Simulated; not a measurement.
## Pressure series in CsPbCl3

The parent structure is CsPbCl3 in the cubic perovskite structure (space group Pm-3m, No. 221).

CsPbCl₃ is modelled in the cubic space group Pm-3m (No. 221), the cubic perovskite structure, Pearson symbol cP5. Cell: a = 5.673 Å, b = 5.673 Å, c = 5.673 Å, α = 90.00°, β = 90.00°, γ = 90.00°. Cs on 1a has 12 Cl at 4.011 Å (cuboctahedral). Pb on 1b is surrounded by 6 Cl at 2.837 Å (octahedral). Cl on 3c is coordinated by 2 Pb at 2.837 Å and 4 Cs at 4.011 Å (octahedral). (Neighbours: up to the widest gap in distance over summed covalent radii, below 1.35, at either atom; cation-cation and far metal-metal contacts left out.)

Cell and atoms are relaxed at each pressure.

The values are results of an electronic-structure code, r2SCAN, PAW, cutoff 500 eV, scalar-relativistic without spin-orbit coupling, not measurements.

```tsv
pressure (GPa)	volume per atom (Å³/atom)
-1	38.190
0	36.517
0.3	?
0.7	35.567
1.5	34.620
3	33.159
5	31.639
7.5	30.124
10	28.912
```

Problem. Fit the third-order Birch–Murnaghan form P(V) = (3B₀/2)[(V₀/V)^(7/3) − (V₀/V)^(5/3)]·[1 + (3/4)(B₀′ − 4)((V₀/V)^(2/3) − 1)] (squares taken in P) to the rows shown and predict the withheld row.

Solution. Least squares on the printed values gives V₀ = 36.520 Å³/atom, B₀ = 25.0 GPa, B₀′ = 4.6; this predicts 36.095 Å³/atom, and the run gives 36.096 Å³/atom, in agreement.

With Pb present, leaving out spin-orbit coupling can change the band edges. Load acts through the strain it causes; cell and atoms are relaxed under it. No phonon test of stability was made. No other phases were tried under pressure. Many cubic perovskites are stable only at high temperature; tilts and polar distortions were not tested. This is not the structure that CsPbCl3 has at room temperature and ambient pressure.
